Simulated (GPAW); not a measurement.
Input and output of a self-consistent single point for WBr6 (P1, 7 atoms in the cell) (GPAW).

Level of theory: LDA (Perdew-Wang 92), GPAW PAW datasets LDA (gpaw-data 1.0.1) (plane waves; GPAW 25.7.0).

The change in words: atoms moved at random. Reference geometry:
```
WBr6
1.0
    3.28023     1.89385     5.96551
   -3.28023     1.89385     5.96551
    0.00000    -3.78769     5.96551
W Br
1 6
Direct
  0.00000   0.00000   0.00000
  0.22963   0.61674   0.91560
  0.77037   0.38326   0.08440
  0.91560   0.22963   0.61674
  0.08440   0.77037   0.38326
  0.61674   0.91560   0.22963
  0.38326   0.08440   0.77037
```

Reference input (self-consistent single point, DFT LDA (Perdew-Wang 92), plane waves, GPAW PAW datasets LDA (gpaw-data 1.0.1)): mode = pw; ecut = 550 eV; xc = LDA; kpts = 3 3 3; mesh shift (steps) = 0 0 0; occupations.name = fermi-dirac; occupations.width = 0.01 eV; nbands = -8; convergence.forces = 0.001 eV/Å; convergence.bands = -6; symmetry.symmorphic = false; symmetry.tolerance = 0.0005. This run's input differs from it in these lines:

```diff
@@ -8,9 +8,9 @@
                     [0.000000, -3.787689, 5.965510]],
-              scaled_positions=[[0.000000, 0.000000, 0.000000],
-                                [0.229630, 0.616740, 0.915600],
-                                [0.770370, 0.383260, 0.084400],
-                                [0.915600, 0.229630, 0.616740],
-                                [0.084400, 0.770370, 0.383260],
-                                [0.616740, 0.915600, 0.229630],
-                                [0.383260, 0.084400, 0.770370]],
+              scaled_positions=[[-0.014433, 0.004857, 0.006102],
+                                [0.238903, 0.615408, 0.918437],
+                                [0.781066, 0.380915, 0.079108],
+                                [0.919214, 0.219421, 0.616024],
+                                [0.075731, 0.781107, 0.373389],
+                                [0.617257, 0.902856, 0.234424],
+                                [0.382262, 0.095435, 0.772516]],
               pbc=True)
```

Output, abridged:

```
     iter     time        total  log10-change:
                         energy   eigst   dens  force
iter:   1 --:--:--   -29.819222   -0.25
iter:   2 --:--:--   -29.203402   -1.38  -1.25
iter:   3 --:--:--   -28.478054   -1.25  -1.32
iter:   4 --:--:--   -28.403523   -2.52  -1.51
iter:   5 --:--:--   -28.347464   -1.89  -1.58
iter:   6 --:--:--   -28.314131   -2.38  -1.87
iter:   7 --:--:--   -28.294549   -3.25  -1.90
iter:   8 --:--:--   -28.287202c  -3.52  -2.16
iter:   9 --:--:--   -28.281455c  -3.78  -2.38
iter:  10 --:--:--   -28.281363c  -4.90  -3.09
iter:  11 --:--:--   -28.281319c  -5.56  -3.16
iter:  12 --:--:--   -28.281270c  -5.65  -3.22
   [... 2 lines left out ...]
iter:  15 --:--:--   -28.281237c  -6.44  -3.53
iter:  16 --:--:--   -28.281238c  -7.05  -3.69
iter:  17 --:--:--   -28.281235c  -7.34  -3.74
iter:  18 --:--:--   -28.281232c  -6.59  -3.83
iter:  19 --:--:--   -28.281231c  -7.36  -4.35c
iter:  20 --:--:--   -28.281231c  -7.90c -4.55c
iter:  21 --:--:--   -28.281231c  -8.39c -4.68c -3.58c
Converged after 21 iterations.

Dipole moment: (2.508125, 1.598916, 0.782202) |e|*Ang

Energy contributions relative to reference atoms: (reference = -863391.372544)

Kinetic:        +19.400533
Potential:      -23.535316
External:        +0.000000
XC:             -24.062681
Entropy (-ST):   -0.000000
Local:           -0.083768
SIC:             +0.000000
--------------------------
Free energy:    -28.281231
Extrapolated:   -28.281231

Showing only first 2 kpts
 Kpt  Band  Eigenvalues  Occupancy
  0    26      0.82742    2.00000
  0    27      0.94829    2.00000
  0    28      1.77498    0.00000
  0    29      2.10812    0.00000

  1    26      0.75681    2.00000
  1    27      0.85847    2.00000
  1    28      1.90552    0.00000
  1    29      2.03459    0.00000

Fermi level: 1.47486

Gap: 0.827 eV
Transition (v -> c):
   [... lines left out ...]
  1 Br   -0.28542    0.08375    0.14415
  2 Br   -0.36202   -0.01276   -0.05303
  3 Br    0.02057   -0.15942    0.14102
  4 Br    0.31311   -0.45344    0.35401
  5 Br   -0.07306    0.27245    0.16084
  6 Br   -0.13802   -0.34175   -0.47906

Stress tensor:
     0.008156     0.002945    -0.000349
     0.002945     0.012794     0.006636
    -0.000349     0.006636     0.014810
Stress (GPa, Voigt): [ 1.3068  2.0498  2.3728  1.0633 -0.056   0.4719]
```

The run converged in 21 iterations. GPAW prints stress with tension positive. The printed dipole moment has no physical meaning here, since in a fully periodic crystal it depends on where the cell boundary is put. Against the reference run the free energy rises by 12.7 meV/atom, the pressure goes from -2.46 to -1.91 GPa, the largest force goes from 0.244 to 0.847 eV/Å and the gap on the mesh goes from 0.862 to 0.827 eV.

The starting cell comes from a database of computed structures (which also holds hypothetical and non-ambient phases and stackings), without a prior relaxation at this level. For this run, on top of that: atoms moved at random. Spin-orbit coupling is off.

Cost on one core of a shared machine: roughly 50 s.
